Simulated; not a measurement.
The parent structure is CdF2 in the fluorite structure (space group Fm-3m, No. 225; a = 5.384 Å). Axes: x, y, z lie along the cube axes.

Level of theory: PBEsol, scalar-relativistic without spin-orbit coupling.

For the base:

* **Band gap**: 2.94 eV
* **Shortest interatomic distance**: 2.331 Å

Modification: the cell is stretched by 1.50 % along z with no lateral relaxation, atoms relaxed at fixed cell.

Question: Estimate the effect on the energy relative to the base.

Answer: The energy goes up by 1.6 meV/atom.

Question: Estimate the effect on the band gap.

Answer: The band gap shrinks by 0.066 eV to 2.88 eV.

Question: Predict the new shortest interatomic distance.

Answer: The shortest interatomic distance rises by 0.012 Å, from 2.331 Å to 2.343 Å.

The cells carry an imposed strain or load. Gaps are Kohn–Sham eigenvalue differences; semilocal functionals usually give less than the measured gap. No phonon test of stability was made.
